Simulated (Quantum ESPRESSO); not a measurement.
Several settings converged on a (110) slab of BAs (cut from a parent of space group no. 216; 8 atoms in the cell)

```xyz
8
Lattice="4.7657 0.0000 0.0000 0.0000 3.3698 0.0000 0.0000 0.0000 19.0548" Properties=species:S:1:pos:R:3 pbc="T T T"
As     1.1914     2.5274     7.0000
As     3.5742     0.8425     8.6849
As     1.1914     2.5274    10.3699
As     3.5742     0.8425    12.0548
B      0.0000     2.5274     8.6849
B      2.3828     0.8425     7.0000
B      0.0000     2.5274    12.0548
B      2.3828     0.8425    10.3699
```

Base method: PBE, GBRV 1.5 ultrasoft (PBE) pseudopotentials (plane waves; Quantum ESPRESSO).

Base settings: ecutwfc = 40 Ry; ecutrho = 200 Ry; occupations = smearing; smearing = fermi-dirac; degauss = 0.00147 Ry; mixing_mode = local-TF; potentials = {As: as_pbe_v1.uspp.F.UPF, B: b_pbe_v1.4.uspp.F.UPF}; K_POINTS = automatic 3 3 1 0 0 0; conv_thr = 1e-09 Ry; mixing_beta = 0.3.

The count of work is k-points × plane waves × bands × iterations; it is no time. Core times come from one kind of shared machine, to one figure; runs under 30 s give none.

**The vacuum**

The mesh stays at the base's, so the ladder's end is converged at best in this setting alone.

Only quantities that move along the ladder and can be compared are tabulated.

| vacuum between outermost atoms (Å) | free energy less the last step's (meV/atom) | largest difference of a force vector from the last step's (eV/Å) | count of work / last | core time / last (rough) |
|---|---|---|---|---|
| 3.0 | -21.09 | 1.598 | 0.15 | 0.1 |
| 5.0 | 4.27 | 0.102 | 0.22 | – |
| 7.0 | -0.01 | 0.011 | 0.24 | 0.2 |
| 14.0 | 0.02 | 0.006 | 0.44 | 0.4 |
| 30.0 | 0.00 | 0.000 | 1.0 | 1 |

Smallest vacuum between outermost atoms (Å) that holds the free energy within 0.5 meV/atom of the last step, with all finer ones: 7.0, at 0.24 of the last step's count of work and about 0.2 of the last step's time; the step before is off by 4.3 meV/atom.

**The k-point mesh**

Only quantities that move along the ladder and can be compared are tabulated.

| K_POINTS | free energy less the last step's (meV/atom) | largest difference of a force vector from the last step's (eV/Å) | count of work / last | core time / last (rough) |
|---|---|---|---|---|
| automatic 2 2 1 0 0 0 | 231.82 | 0.312 | 0.034 | 0.09 |
| automatic 3 3 1 0 0 0 | 56.81 | 0.232 | 0.034 | 0.09 |
| automatic 3 4 1 0 0 0 | 16.96 | 0.060 | 0.046 | 0.08 |
| automatic 4 5 1 0 0 0 | 5.15 | 0.110 | 0.076 | 0.10 |
| automatic 18 25 1 0 0 0 | 0.00 | 0.000 | 1.0 | 1 |

Coarsest K_POINTS that holds the forces within 0.02 eV/Å: not settled: the last two steps still differ by 0.11 eV/Å, over half the tolerance, so the ladder does not show it.

Coarsest K_POINTS that holds the free energy within 2 meV/atom: not settled: the last two steps still differ by 5.2 meV/atom, over half the tolerance, so the ladder does not show it.

**The plane-wave cutoff**

Moved along: ecutrho.

The mesh stays at the base's, so the ladder's end is converged at best in this setting alone.

Only quantities that move along the ladder and can be compared are tabulated.

```csv
ecutwfc,free energy less the last step's (meV/atom),largest difference of a force vector from the last step's (eV/Å),count of work / last,core time / last (rough)
20 Ry,135.81,0.037,0.13,0.1
28 Ry,20.80,0.009,0.19,0.2
40 Ry,4.85,0.006,0.35,0.3
48 Ry,3.89,0.004,0.49,0.3
80 Ry,0.00,0.000,1.0,1
```

Coarsest ecutwfc that holds the free energy within 2 meV/atom: not settled: the last two steps still differ by 3.9 meV/atom, over half the tolerance, so the ladder does not show it.

Coarsest ecutwfc that holds the forces within 0.02 eV/Å of the last step, with all finer ones: 28 Ry, at 0.19 of the last step's count of work and about 0.2 of the last step's time; the step before is off by 0.037 eV/Å.

On the base run: the starting cell has typed, rounded lattice constants, without a prior relaxation at this level. The slab is cut from that crystal, and its faces are unrelaxed. Its lattice was rescaled by up to half a per cent. Spin polarisation is off, though cut faces can carry moments; the slab shows no gap. In the base run, forces exceed 1 eV/Å. Without a gap this mesh is coarse (it stands for a supercell whose shortest in-plane vector is 10 Å).
